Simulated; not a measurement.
CuAu, response to strain

The parent structure is CuAu (space group P4/mmm, No. 123; relaxed with 0.1 eV smearing).

```
CuAu
1.0
    2.81285     0.00000     0.00000
    0.00000     2.81285     0.00000
    0.00000     0.00000     3.59296
Cu Au
1 1
Direct
  0.00000   0.00000   0.00000
  0.50000   0.50000   0.50000
```

Cartesian axes are those of the cell as printed.

Strains are applied to the cell and any free atomic positions relax.

The values are results of PBEsol, no spin-orbit coupling, not measurements.

Candidates:
(a) tensor shear ε_xz = +0.29 %
(b) tensor shear ε_xz = +1.14 %
(c) tensor shear ε_xz = +1.71 %

Notes on the quantities. energy relative to the base: free energy F.

Task: Order them by energy relative to the base, highest first.

Result: (c) tensor shear ε_xz = +1.71 % (+3.7 meV/atom), (b) tensor shear ε_xz = +1.14 % (+1.6 meV/atom), (a) tensor shear ε_xz = +0.29 % (+0.1 meV/atom)

Whether these cells are dynamically stable was not tested. The final runs are not spin-polarised.
